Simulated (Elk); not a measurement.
# Short convergence ladders for Ge (R-3m, 2 atoms in the cell)

```xyz
2
Lattice="0.0000 2.8431 2.8431 2.8431 0.0000 2.8431 2.8431 2.8431 0.0000" Properties=species:S:1:pos:R:3 pbc="T T T"
Ge     0.0289     0.0289     0.0289
Ge     1.4216     1.4216     1.4216
```

Base method: PBE, all-electron FP-LAPW, Elk's shipped species files, APW+lo basis with extra local orbitals (Elk).

Base settings: xctype = 20; rgkmax = 8; swidth = 0.000367493 Ha; ngridk = 3 3 3; tforce = true; gmaxvr = 18 1/bohr; lmaxapw = 10; lmaxo = 8; nxlo = 2; lorbcnd = true.

**The basis cutoff**

The second cell is the first with its lattice scaled by 0.98.

The mesh stays at the base's, so the ladder's end is converged at best in this setting alone.

Only quantities that move along the ladder and can be compared are tabulated.

| rgkmax | free energy less the last step's (meV/atom) | energy of the compressed cell less the first (meV/atom) |
|---|---|---|
| 4.73 | 3091.05 | -182.65 |
| 5.37 | 1587.24 | 79.30 |
| 5.93 | 894.55 | 82.41 |
| 6.69 | 361.21 | 60.14 |
| 7.59 | 104.02 | 63.79 |
| 8 | 60.60 | 63.40 |
| 8.76 | 19.38 | 60.43 |
| 9.8 | 2.85 | 61.59 |
| 10.58 | 0.00 | 61.79 |

Coarsest rgkmax that holds the energy of the compressed cell less the first within 0.5 meV/atom of the last step, with all finer ones: 9.8; the step before is off by 1.4 meV/atom.

Coarsest rgkmax that holds the free energy within 5 meV/atom: not settled: the last two steps still differ by 2.8 meV/atom, over half the tolerance, so the ladder does not show it.

**The setting gmaxvr**

The mesh stays at the base's, so the ladder's end is converged at best in this setting alone.

Only quantities that move along the ladder and can be compared are tabulated.

```csv
gmaxvr,free energy less the last step's (meV/atom)
8 1/bohr,-0.56
10 1/bohr,-1.43
12 1/bohr,-1.27
14 1/bohr,-1.00
16 1/bohr,-0.60
18 1/bohr,-0.44
20 1/bohr,-0.29
24 1/bohr,0.00
```

Coarsest gmaxvr that holds the free energy within 0.5 meV/atom: not settled: the last two steps still differ by 0.29 meV/atom, over half the tolerance, so the ladder does not show it.

**The setting lmaxo**

Moved along: lmaxi.

The mesh stays at the base's, so the ladder's end is converged at best in this setting alone.

Only quantities that move along the ladder and can be compared are tabulated.

| lmaxo | free energy less the last step's (meV/atom) |
|---|---|
| 3 | 13.66 |
| 4 | 0.18 |
| 5 | -1.41 |
| 7 | -0.39 |
| 8 | 0.00 |

Coarsest lmaxo that holds the free energy within 5 meV/atom of the last step, with all finer ones: 4; the step before is off by 14 meV/atom.

On the base run: the starting cell has typed, rounded lattice constants, without a prior relaxation at this level. Its lattice was rescaled by up to half a per cent. One atom was moved a little off its site on purpose. Values depend on the basis (sphere radii, cutoffs, local orbitals), which need not be converged. Without a gap this mesh is coarse (it stands for a supercell whose shortest vector is 12 Å).
